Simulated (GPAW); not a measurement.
Input and output of a self-consistent single point for a (111) slab of AlRu (cut from a parent of space group no. 221; 10 atoms in the cell) (GPAW).

Method of the run: PBE, GPAW PAW datasets PBE (gpaw-data 1.0.1) (plane waves; GPAW).

The change in words: lattice scaled in the plane by 0.98. Reference geometry:
```yaml
crystal:
  lattice:
    - [4.28875, 0.00000, 0.00000]
    - [2.14438, 3.71417, 0.00000]
    - [0.00000, 0.00000, 17.74880]
  atoms:
    - { symbol: Al, position: [0.52883, 0.86059, 0.33022] }
    - { symbol: Al, position: [0.19549, 0.52725, 0.42723] }
    - { symbol: Al, position: [0.86216, 0.19392, 0.52426] }
    - { symbol: Al, position: [0.52883, 0.86059, 0.62127] }
    - { symbol: Al, position: [0.19549, 0.52725, 0.71829] }
    - { symbol: Ru, position: [0.19549, 0.52725, 0.28171] }
    - { symbol: Ru, position: [0.86216, 0.19392, 0.37873] }
    - { symbol: Ru, position: [0.52883, 0.86059, 0.47574] }
    - { symbol: Ru, position: [0.19549, 0.52725, 0.57276] }
    - { symbol: Ru, position: [0.86216, 0.19392, 0.66978] }
```

Reference input (self-consistent single point, DFT PBE, plane waves, GPAW PAW datasets PBE (gpaw-data 1.0.1)): mode = pw; ecut = 600 eV; xc = PBE; kpts = 6 6 1; mesh shift (steps) = 0 0 0; occupations.name = fermi-dirac; occupations.width = 0.1 eV; nbands = -14; symmetry.symmorphic = false; symmetry.tolerance = 0.0005; maxiter = 150. This run's input differs from it in these lines:

```diff
@@ -5,15 +5,15 @@
 atoms = Atoms(['Al', 'Al', 'Al', 'Al', 'Al', 'Ru', 'Ru', 'Ru', 'Ru', 'Ru'],
-              cell=[[4.288753, 0.000000, 0.000000],
-                    [2.144376, 3.714169, 0.000000],
+              cell=[[4.202978, 0.000000, 0.000000],
+                    [2.101488, 3.639886, 0.000000],
                     [0.000000, 0.000000, 17.748800]],
-              positions=[[4.113426, 3.196366, 5.861009],
-                         [1.969050, 1.958307, 7.582909],
-                         [4.113429, 0.720252, 9.304897],
-                         [4.113426, 3.196366, 11.026797],
-                         [1.969050, 1.958307, 12.748803],
-                         [1.969050, 1.958307, 4.999997],
-                         [4.113429, 0.720252, 6.722003],
-                         [4.113426, 3.196366, 8.443903],
-                         [1.969050, 1.958307, 10.165891],
-                         [4.113429, 0.720252, 11.887791]],
+              positions=[[4.031157, 3.132439, 5.861009],
+                         [1.929669, 1.919141, 7.582909],
+                         [4.031160, 0.705847, 9.304897],
+                         [4.031157, 3.132439, 11.026797],
+                         [1.929669, 1.919141, 12.748803],
+                         [1.929669, 1.919141, 4.999997],
+                         [4.031160, 0.705847, 6.722003],
+                         [4.031157, 3.132439, 8.443903],
+                         [1.929669, 1.919141, 10.165891],
+                         [4.031160, 0.705847, 11.887791]],
               pbc=True)
```

The program printed (abridged):

```
     iter     time        total  log10-change:
                         energy   eigst   dens
iter:   1 --:--:--   -72.037649
iter:   2 --:--:--   -74.291592   -0.64  -1.12
iter:   3 --:--:--   -69.822890   -1.35  -1.11
iter:   4 --:--:--   -68.670880   -1.86  -1.19
iter:   5 --:--:--   -66.963676   -0.70  -1.25
iter:   6 --:--:--   -66.877180   -1.70  -1.52
iter:   7 --:--:--   -66.853610   -2.70  -1.64
iter:   8 --:--:--   -66.762631   -1.61  -1.65
iter:   9 --:--:--   -66.705917   -2.52  -1.82
iter:  10 --:--:--   -66.694946   -3.45  -2.17
iter:  11 --:--:--   -66.687398c  -3.47  -2.21
iter:  12 --:--:--   -66.688778c  -3.11  -2.32
iter:  13 --:--:--   -66.676255c  -3.62  -2.31
iter:  14 --:--:--   -66.674570c  -3.37  -2.58
iter:  15 --:--:--   -66.674292c  -4.56  -2.80
   [... 7 lines left out ...]
iter:  23 --:--:--   -66.672454c  -6.18  -3.73
iter:  24 --:--:--   -66.672489c  -6.46  -3.78
iter:  25 --:--:--   -66.672481c  -6.93  -3.91
iter:  26 --:--:--   -66.672457c  -6.91  -4.00
iter:  27 --:--:--   -66.672423c  -6.74  -4.13c
iter:  28 --:--:--   -66.672412c  -7.52c -4.25c
Converged after 28 iterations.

Dipole moment: (2.954740, 2.114557, -0.064584) |e|*Ang

Energy contributions relative to reference atoms: (reference = -649242.741239)

Kinetic:        +15.269511
Potential:      -17.395665
External:        +0.000000
XC:             -63.103054
Entropy (-ST):   -0.377533
Local:           -1.254438
SIC:             +0.000000
--------------------------
Free energy:    -66.861178
Extrapolated:   -66.672412

Showing only first 2 kpts
 Kpt  Band  Eigenvalues  Occupancy
  0    45      3.07141    0.90556
  0    46      3.07146    0.90532
  0    47      3.77497    0.00146
  0    48      4.12234    0.00005

  1    45      2.90625    1.62371
  1    46      3.10346    0.75041
  1    47      3.30947    0.14219
  1    48      4.04710    0.00010

Fermi level: 3.05247

No gap
   [... lines left out ...]
  4 Al    0.00000   -0.00000   -0.27379
  5 Ru   -0.00001    0.00000    0.80930
  6 Ru   -0.00000    0.00000   -0.71010
  7 Ru    0.00003   -0.00002    0.10264
  8 Ru   -0.00000    0.00000    0.07358
  9 Ru   -0.00003    0.00002    0.42361

Stress tensor:
     0.002812    -0.000000     0.000000
    -0.000000     0.002812    -0.000000
     0.000000    -0.000000    -0.000349
Stress (GPa, Voigt): [ 0.4505  0.4505 -0.0559 -0.      0.     -0.    ]
```

The run converged in 28 iterations. GPAW prints stress with tension positive. Against the reference run the free energy goes down by 17.8 meV/atom and the largest force goes from 1.132 to 0.809 eV/Å.

The starting cell comes from a database of computed structures (which also holds hypothetical and non-ambient phases and stackings), without a prior relaxation at this level. The slab is cut from that crystal, and its faces are unrelaxed. Its lattice was rescaled in the plane by a random factor within 2.5 % of one. For this run, on top of that: lattice scaled in the plane by 0.98. Spin polarisation is off. The two faces of this cut differ, and no dipole correction was used.

Cost on one core of a shared machine: roughly 2 min.
